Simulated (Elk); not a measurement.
## Input and output of a self-consistent single point for LuIn3 (Pm-3m, 4 atoms in the cell) (Elk)

Level of theory: PBEsol, all-electron FP-LAPW, Elk's shipped species files, default APW+lo basis (Elk).

This input was run:

```
tasks
  0

xctype
  22

swidth
  0.00183747

maxscl
  100

scale
  1.889726125

avec
    4.5739200000    0.0000000000    0.0000000000
    0.0000000000    4.5739200000    0.0000000000
    0.0000000000    0.0000000000    4.5739200000

atoms
  2
  'Lu.in'
  1
  0.0000000000  0.0000000000  0.0000000000    0.0 0.0 0.0
  'In.in'
  3
  0.5000000000  0.0000000000  0.5000000000    0.0 0.0 0.0
  0.0000000000  0.5000000000  0.5000000000    0.0 0.0 0.0
  0.5000000000  0.5000000000  0.0000000000    0.0 0.0 0.0

ngridk
  6 6 6
```

Output, abridged:

```
│ Elk code version 10.2.4 │

All units are atomic (Hartree, Bohr, etc.)

│ Ground-state run starting from atomic densities │

Lattice vectors :
   8.643456118       0.000000000       0.000000000
   0.000000000       8.643456118       0.000000000
   0.000000000       0.000000000       8.643456118

Unit cell volume      :    645.7468471
Brillouin zone volume :   0.3841291902

Muffin-tin inner radius fraction :   0.1000000000E-01

Nuclei treated as point charges

Species :    1 (Lu)
 parameters loaded from : Lu.in
 name : lutetium
 nuclear charge    :   -71.00000000
 electronic charge :    71.00000000
 atomic mass :    318945.3295
 muffin-tin radius :    2.800000000
 number of radial points in muffin-tin :    697
 atomic positions (lattice), magnetic fields (Cartesian) :
   1 :   0.00000000  0.00000000  0.00000000    0.00000000  0.00000000  0.00000000

Species :    2 (In)
 parameters loaded from : In.in
 name : indium
 nuclear charge    :   -49.00000000
 electronic charge :    49.00000000
 atomic mass :    209300.4100
 muffin-tin radius :    2.600000000
 number of radial points in muffin-tin :    597
 atomic positions (lattice), magnetic fields (Cartesian) :
   1 :   0.50000000  0.00000000  0.50000000    0.00000000  0.00000000  0.00000000
   2 :   0.00000000  0.50000000  0.50000000    0.00000000  0.00000000  0.00000000
   3 :   0.50000000  0.50000000  0.00000000    0.00000000  0.00000000  0.00000000

Total number of atoms per unit cell :    4

Spin treatment :
 spin-unpolarised

Number of Bravais lattice symmetries :   48
Number of crystal symmetries         :   48
Crystal has inversion symmetry
Real symmetric eigensolver will be used

k-point grid :      6     6     6
k-point offset :    0.000000000       0.000000000       0.000000000
k-point set is reduced with full crystal symmetry group
Total number of k-points :       20

Muffin-tin radius times maximum |G+k| :    7.000000000
 using average radius
Maximum |G+k| for APW functions       :    2.641509434
Maximum (1/2)|G+k|²                   :    3.488786045
Maximum |G| for potential and density :    12.00000000
 potential will be trimmed for |G| > 2 gkmax
Constant for pseudocharge density :    8
Radial integration step length :    4

G-vector grid sizes :     35    35    35
Number of G-vectors :    18853

Maximum angular momentum used for
 APW functions                      :    8
 outer part of muffin-tin           :    6
 inner part of muffin-tin           :    1

Total nuclear charge    :   -218.0000000
Total core charge       :    136.0000000
Total valence charge    :    82.00000000
Total excess charge     :    0.000000000
Total electronic charge :    218.0000000

Effective Wigner radius, rₛ :   0.8909207291

Number of empty states         :   16
Total number of valence states :   57
Total number of core states    :  136

Total number of local-orbitals :   78

Exchange-correlation functional :     22     0     0
 PBEsol, Phys. Rev. Lett. 100, 136406 (2008)
 gradient requirement :    1
 generalised gradient approximation (GGA)

Smearing type :    3
 Fermi-Dirac
Smearing width :   0.1837470000E-02
Effective electronic temperature (K) :    580.2271348

Mixing type :    3
 Broyden mixing, J. Phys. A: Math. Gen. 17, L317 (1984)

Kohn-Sham potential initialised from atomic data

│ Self-consistent loop started │
│ Loop number : 1 │
 total energy                :     -32215.5869018
│ Loop number : 2 │
 total energy                :     -32216.0657232
RMS change in Kohn-Sham potential (target) :   0.1058009256     (  0.1000000000E-05)
Absolute change in total energy (target)   :   0.4788213235     (  0.1000000000E-03)
│ Loop number : 3 │
 total energy                :     -32216.5076661
RMS change in Kohn-Sham potential (target) :   0.1017087012     (  0.1000000000E-05)
Absolute change in total energy (target)   :   0.5616482534     (  0.1000000000E-03)
│ Loop number : 4 │
 total energy                :     -32216.7125142
RMS change in Kohn-Sham potential (target) :   0.9565887340E-01 (  0.1000000000E-05)
Absolute change in total energy (target)   :   0.3452601435     (  0.1000000000E-03)
│ Loop number : 5 │
 total energy                :     -32217.5331238
RMS change in Kohn-Sham potential (target) :   0.4845907475E-01 (  0.1000000000E-05)
Absolute change in total energy (target)   :   0.9069246506     (  0.1000000000E-03)
│ Loop number : 6 │
 total energy                :     -32218.1851609
RMS change in Kohn-Sham potential (target) :   0.1565111966E-01 (  0.1000000000E-05)
Absolute change in total energy (target)   :   0.8787682335     (  0.1000000000E-03)
│ Loop number : 7 │
 total energy                :     -32218.6436608
RMS change in Kohn-Sham potential (target) :   0.5514392823E-03 (  0.1000000000E-05)
Absolute change in total energy (target)   :   0.6781919861     (  0.1000000000E-03)
│ Loop number : 8 │
 total energy                :     -32218.7101028
RMS change in Kohn-Sham potential (target) :   0.3313903609E-03 (  0.1000000000E-05)
Absolute change in total energy (target)   :   0.2359900597     (  0.1000000000E-03)
│ Loop number : 9 │
 total energy                :     -32218.7177682
RMS change in Kohn-Sham potential (target) :   0.1271993357E-03 (  0.1000000000E-05)
Absolute change in total energy (target)   :   0.6666287513E-01 (  0.1000000000E-03)
│ Loop number : 10 │
 total energy                :     -32218.7103900
RMS change in Kohn-Sham potential (target) :   0.6230420558E-04 (  0.1000000000E-05)
Absolute change in total energy (target)   :   0.9287466117E-02 (  0.1000000000E-03)
│ Loop number : 11 │
 total energy                :     -32218.7058920
RMS change in Kohn-Sham potential (target) :   0.4608013226E-05 (  0.1000000000E-05)
Absolute change in total energy (target)   :   0.2176064274E-02 (  0.1000000000E-03)
│ Loop number : 12 │
 total energy                :     -32218.7056961
RMS change in Kohn-Sham potential (target) :   0.1273358250E-05 (  0.1000000000E-05)
Absolute change in total energy (target)   :   0.7399336282E-03 (  0.1000000000E-03)
│ Loop number : 13 │
 total energy                :     -32218.7055321
RMS change in Kohn-Sham potential (target) :   0.1244692452E-05 (  0.1000000000E-05)
Absolute change in total energy (target)   :   0.3490354538E-03 (  0.1000000000E-03)
│ Loop number : 14 │
 total energy                :     -32218.7056377
RMS change in Kohn-Sham potential (target) :   0.3392932960E-06 (  0.1000000000E-05)
Absolute change in total energy (target)   :   0.1840449113E-04 (  0.1000000000E-03)
Convergence targets achieved

│ Loop number : 15 │

Energies :
 Fermi                       :     0.254882472205
 sum of eigenvalues          :     -19531.2048156
 electron kinetic            :      34779.9774079
 core electron kinetic       :      33656.1567841
 Coulomb                     :     -66228.6263790
 Coulomb potential           :     -53298.4432379
 nuclear-nuclear             :     -2600.52336301
 electron-nuclear            :     -73957.7627941
 Hartree                     :      10329.6597781
 Madelung                    :     -39579.4047601
 xc potential                :     -1012.73898563
 exchange                    :     -756.428636818
 correlation                 :     -13.6275310566
 electron entropic           :    -0.490343972866E-03
 total energy                :     -32218.7056293

Density of states at Fermi energy :    43.62766151
 (states/Hartree/unit cell)

Estimated indirect band gap :   0.2353741981E-02
 from k-point      8 to k-point      8
Estimated direct band gap   :   0.2353741981E-02
 at k-point      8

Charges :
 core                        :    136.0000000
 valence                     :    82.00000000
 interstitial                :    6.594635457
 muffin-tins (core leakage)
  species :    1 (Lu)
   atom    1                 :    69.20618056     (  0.6389007083E-06)
  species :    2 (In)
   atom    1                 :    47.39972799     (  0.1315503627E-03)
   atom    2                 :    47.39972799     (  0.1315503627E-03)
   atom    3                 :    47.39972799     (  0.1315503627E-03)
 total in muffin-tins        :    211.4053645
 total calculated charge     :    217.9907762
 total charge                :    218.0000000
 error                       :   0.9223754375E-02

│ Self-consistent loop stopped │
```

The run converged in 15 iterations. The count includes the last loop, which Elk runs after its targets are met.

The starting cell comes from a database of computed structures (which also holds hypothetical and non-ambient phases and stackings), without a prior relaxation at this level. Spin-orbit coupling is off. Values depend on the basis (sphere radii, cutoffs, local orbitals), which need not be converged. The log's line on a gap gives a spacing of levels on this mesh, which the program prints for metals too.
